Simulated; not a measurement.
The starting structures come from a database of crystals and need not be the phases stable at ambient conditions.

By PBEsol, the system below comes out a metal.

Given:

```xyz
2
Lattice="2.7607 0.0000 0.0000 -1.3803 2.3908 0.0000 0.0000 0.0000 4.7921" Properties=species:S:1:pos:R:3 pbc="T T T"
Pt     1.3803     0.7969     3.5941
Pt     0.0000     1.5939     1.1980
```

Space group of this cell: P6_3/mmc, hcp (Mg type), a hypothetical form of platinum, whose stable phase is fcc. The cell is taken as given; by PBEsol its mean pressure is -10.8 GPa.

Computed with PBEsol (plane waves, PAW).

The current runs along the normal of the first two printed vectors; no spin-orbit coupling. Scaled by the factor s: all lengths (ions clamped). Meshes 24×24×12 and 42×42 across the current in all rows.

| s | mean pressure (GPa) | ballistic conductance per area (both spins) (× 10¹⁵ S/m²) |
|---|---|---|
| 0.98 | 5.2 | 1.74 |
| 1.00 | -10.8 | 1.65 |
| 1.02 | -21.9 | ? |

Take the slope of the ballistic conductance per area (both spins) against ln s from the two given rows, extrapolate to s = 1.02, and say what the run there gives.

Slope = (1.74 − 1.65) / ln 0.98 = -4.45 × 10¹⁵ S/m². The line gives 1.65 + (-4.45) × ln 1.02 = 1.56 × 10¹⁵ S/m². The run gives 1.55 × 10¹⁵ S/m², slightly under the line. With inputs rounded to two decimals, the size of so small a miss can't be read off.
